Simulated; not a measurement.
Base system: K in the bcc (W type) structure (space group Im-3m, No. 229; a = 5.279 Å).

(Cell as relaxed with PBE.)

Levels (PAW, earlier PAW set): PBE (420 eV, scalar-relativistic without spin-orbit coupling); PBEsol (420 eV, no spin-orbit coupling).

Each level relaxes its own structure.

```tsv
base	PBE	PBEsol
volume per atom	73.58 Å³	70.81 Å³
lattice parameter a	5.279 Å	5.212 Å
band gap	zero	zero
```

One thing is altered: every K is replaced by Ca; the structure is relaxed again.

| quantity | PBE | PBEsol |
|---|---|---|
| volume per atom | 42.13 Å³ | 40.38 Å³ |
| band gap | zero | zero |

PBE's volume per atom lies 1.75 Å³ above PBEsol's (4.3 %); the two agree on the band gap. Neither level is exact; PBEsol is the comparison here, not a measurement.

Whether these cells are dynamically stable was not tested. This is not the structure that Ca has at room temperature and ambient pressure.
